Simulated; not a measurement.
Terminations of the (10-10) face of MgB2 against the chemical potential of B. Δμ(B) runs from -0.19 eV (Mg-rich) to 0 (B-rich), a span set by the bulk's formation energy; reservoirs: alpha boron, hcp Mg. Values are surface energies in J/m², without vibrational terms. Labels give the top and bottom planes; other terminations than these are not in the comparison.

Method: PBE (plane waves to 420 eV, PAW).

Terminations: B / B (stoichiometric); Mg / Mg (excess 1 Mg).

Task: Which termination is lowest at each limit, and at what surface energy?

Result: Mg-rich: Mg / Mg (excess 1 Mg), 1.42 J/m²; B-rich: Mg / Mg (excess 1 Mg), 1.71 J/m².
